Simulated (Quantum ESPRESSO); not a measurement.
Quantum ESPRESSO run on a (001) slab of Tc (cut from a parent of space group no. 194; 6 atoms in the cell): self-consistent single point.

Method: PBE, SSSP 1.1.2 efficiency (PBE) pseudopotentials (plane waves; Quantum ESPRESSO).

The change in words: vacuum of 4 angstrom (first run: 10 Å). Reference geometry:
```
Tc
1.0
    2.73658     0.00000     0.00000
   -1.36829     2.36995     0.00000
    0.00000     0.00000    20.98730
Tc
6
Direct
  0.29329   0.66014   0.23364
  0.67281   0.32076   0.33957
  0.29721   0.67491   0.45482
  0.66346   0.31442   0.54786
  0.38319   0.68522   0.65704
  0.69004   0.34455   0.76707
```

Reference input (self-consistent single point, DFT, PBE, plane waves, SSSP 1.1.2 efficiency (PBE) pseudopotentials): ecutwfc = 60 Ry; occupations = smearing; smearing = methfessel-paxton; degauss = 0.0099958 Ry; mixing_mode = local-TF; potentials = {Tc: Tc_ONCV_PBE-1.0.oncvpsp.upf}; K_POINTS = automatic 7 7 1 0 0 0; conv_thr = 1e-11 Ry; mixing_beta = 0.2. This run's input differs from it in these lines:

```diff
@@ -25,8 +25,8 @@
 ATOMIC_POSITIONS angstrom
-Tc   -0.1006568856    1.5645022126    4.9035777085
-Tc    1.4023070577    0.7601916303    7.1266994356
-Tc   -0.1101377670    1.5994944948    9.5453598368
-Tc    1.3853936250    0.7451637901   11.4981231653
-Tc    0.1110463115    1.6239286587   13.7894326301
-Tc    1.4169190266    0.8165608435   16.0987072237
+Tc   -0.1006568856    1.5645022126    1.9999982057
+Tc    1.4023070577    0.7601916303    4.2231217004
+Tc   -0.1101377670    1.5994944948    6.6417761279
+Tc    1.3853936250    0.7451637901    8.5945478696
+Tc    0.1110463115    1.6239286587   10.8858519125
+Tc    1.4169190266    0.8165608435   13.1951317943
 K_POINTS automatic
@@ -36,3 +36,3 @@
   -1.3682900000     2.3699480000     0.0000000000
-   0.0000000000     0.0000000000    20.9873000000
+   0.0000000000     0.0000000000    15.1951300000
```

Output, abridged:

```
     Self-consistent Calculation

     iteration #  1     ecut=    60.00 Ry     beta= 0.20

     total energy              =    -967.46882344 Ry
     estimated scf accuracy    <       4.18951379 Ry

     iteration #  2     ecut=    60.00 Ry     beta= 0.20

     total energy              =    -967.33960335 Ry
     estimated scf accuracy    <       2.23464771 Ry

     iteration #  3     ecut=    60.00 Ry     beta= 0.20

     total energy              =    -967.37623573 Ry
     estimated scf accuracy    <       0.13329797 Ry

   [... 18 blocks of this kind left out ...]

     iteration # 22     ecut=    60.00 Ry     beta= 0.20

     total energy              =    -967.37234822 Ry
     estimated scf accuracy    <          1.4E-11 Ry

     iteration # 23     ecut=    60.00 Ry     beta= 0.20
     End of self-consistent calculation

     the Fermi energy is    19.3699 ev

!    total energy              =    -967.37234822 Ry
     estimated scf accuracy    <          6.3E-12 Ry
     smearing contrib. (-TS)   =       0.00003901 Ry
     internal energy E=F+TS    =    -967.37238723 Ry

     convergence has been achieved in  23 iterations

     Forces acting on atoms (cartesian axes, Ry/au):

     atom    1 type  1   force =     0.01272167   -0.00103839    0.03961286
     atom    2 type  1   force =    -0.01666304    0.00301978   -0.03945619
     atom    3 type  1   force =     0.02582720   -0.01003786   -0.10947579
     atom    4 type  1   force =    -0.01590332    0.01141113    0.08473803
     atom    5 type  1   force =    -0.01081745   -0.00313287    0.07326942
     atom    6 type  1   force =     0.00483494   -0.00022179   -0.04868833

     Total force =     0.178273     Total SCF correction =     0.000022

          total   stress  (Ry/bohr**3)                   (kbar)     P=      -48.95
  -0.00022985   0.00006690  -0.00016970          -33.81        9.84      -24.96
   0.00006690  -0.00012556   0.00001567            9.84      -18.47        2.30
  -0.00016970   0.00001567  -0.00064290          -24.96        2.30      -94.57

   JOB DONE.
```

The run converged in 23 iterations. Against the reference run the free energy goes down by 54.5 meV/atom and the largest force goes from 2.810 to 2.903 eV/Å.

The starting cell comes from a database of computed structures (which also holds hypothetical and non-ambient phases and stackings), without a prior relaxation at this level. The slab is cut from that crystal, and its faces are unrelaxed. Its atoms were displaced at random. Spin polarisation is off. Forces in this geometry exceed 1 eV/Å.

Cost on one core of a shared machine: roughly 3 min.
